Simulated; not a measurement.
CaO (Fm-3m), r2SCAN, rigid bands. Band gap 4.20 eV, N_c = 3.97e19 cm⁻³ and N_v = 1.59e20 cm⁻³ at 300 K, conductivity masses of 0.566 mₑ (electrons) and 1.40 mₑ (holes). Take k_BT = 0.02585 eV.

Question: Find the intrinsic carrier density and the intrinsic Fermi level.

Answer: n_i = √(N_c N_v) exp(−E_g/2k_BT) = 7.94e19 × exp(−81.23) = 4.2e-16 cm⁻³. The level lies (k_BT/2) ln(N_v/N_c) = 18 meV from mid-gap (positive towards the conduction band). Each 0.1 eV added to the gap lowers n_i by a factor of 6.9.

Question: What thermal injection velocity √(2k_BT/πm) limits a ballistic channel?

Answer: 7.15e6 cm/s for electrons and 4.55e6 cm/s for holes, a ratio of √(m_h/m_e) = 1.57, for dilute carriers.

Question: A film of it is 5 nm thick. Estimate the confinement energies in an infinite well.

Answer: ħ²π²/(2m t²) = 0.376 eV·nm²/(m/mₑ × t²) gives 26.6 meV for electrons and 10.7 meV for holes, so the gap would widen to about 4.24 eV. Finite barriers and nonparabolic bands lower this, and with several valleys or bands the heaviest mass along the normal sets the lowest level, not this average.

Rigid bands with the computed gap; masses take one relaxation time for all states. Spin-orbit coupling is left out; where it splits the top of the valence band, N_v and the p-type Seebeck coefficient come out somewhat high without it. Geometry: cell and atoms relaxed with PBEsol.
